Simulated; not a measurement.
Amorphous In₂₄O₃₇Ca, 62 atoms at 6.40 g/cm³, one PBE-relaxed geometry, zone centre. Methods: PBE, scalar-relativistic without spin-orbit coupling; r2SCAN, scalar-relativistic without spin-orbit coupling; HSE06, scalar-relativistic without spin-orbit coupling. Plane waves to 420 eV (r2SCAN 500 eV); exact exchange is cut at the cell's faces. At PBE the levels at the filled edge of the gap are localised (band-tail or defect states), and the nearest spread-out levels lie 0.7 eV apart at the zone centre. The spacing between the highest filled and the lowest empty level therefore depends on the localised states of this one cell. All rungs ran without spin polarisation.

It comes from a melt-quench run on a machine-learned potential (CHGNet), relaxed afterwards by DFT. O atoms were pushed apart under 1.9 Å during the dynamics, to hinder bonds among them. The hot cell started wider than the set density and was brought back towards it in steps. It is the lowest in DFT energy of 2 quenches. It is a model cell: composition and starting density were chosen by hand, and all elements were melted together. No dispersion term was used. Its density started from a set value of 6.40 and ended at 6.40 g/cm³. The quench (nominally 330 K/ps over its main leg) was far faster than any real one, so the model tends to hold more defects than a real film. Values belong to this one cell and scatter from quench to quench. The volume was held where the preparation left it and the shape relaxed, at a PBE pressure of 0.6 GPa. Stress components on the final sampling reach 0.7 GPa.

The relaxation ran on the zone centre alone. At PBE the level gap is 0.31 eV on a 2×2×2 Γ-centred mesh, and the spacing at the zone centre alone 0.32 eV.

**Question.** What zone-centre spacing does r2SCAN give, roughly?

**Answer.** 0.71 eV (+0.39 eV against PBE).

**Question.** What zone-centre spacing does HSE06 give, roughly?

**Answer.** 1.65 eV (+1.33 eV against PBE).

The highest filled and the lowest empty state spread over these numbers of atoms (participation numbers): PBE: 4.7 and 58.4; r2SCAN: 4.6 and 58.1; HSE06: 5.7 and 57.6.
